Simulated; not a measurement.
Take CdSe in the zinc blende structure (space group F-43m, No. 216) as the base.

Levels (PAW): PBE (420 eV, no spin-orbit coupling); PBEsol (420 eV, without spin-orbit coupling); r2SCAN (500 eV, no SOC); HSE06 (420 eV, scalar-relativistic without spin-orbit coupling).

Levels that relaxed their own cell: PBE and PBEsol.

Measured: band gap 1.77 eV (0 K or low temperature; as listed in arXiv:1206.3780); lattice parameter a 6.077 Å (room temperature; as listed in arXiv:1206.3780).

What do the calculations give for these quantities, and how do they miss?


| level | band gap | lattice parameter a |
|---|---|---|
| PBE | 0.50 eV | 6.196 Å |
| PBEsol | 0.48 eV | 6.082 Å |
| r2SCAN | 1.10 eV | – |
| HSE06 | 1.55 eV | – |

Computed minus measured — band gap: PBE -1.27 eV, PBEsol -1.29 eV, r2SCAN -0.67 eV, HSE06 -0.22 eV (closest: HSE06); lattice parameter a: PBE +2.0 %, PBEsol +0.1 % (closest: PBEsol). Measured values not marked as corrected hold thermal and zero-point effects that the static-lattice runs lack. A measured gap can be an optical one, lowered by exciton binding. Levels without spin-orbit coupling miss its lowering of the gap, often about a third of the valence-band splitting.

Single points use the geometry relaxed with PBEsol. Stability against distortions was not tested.
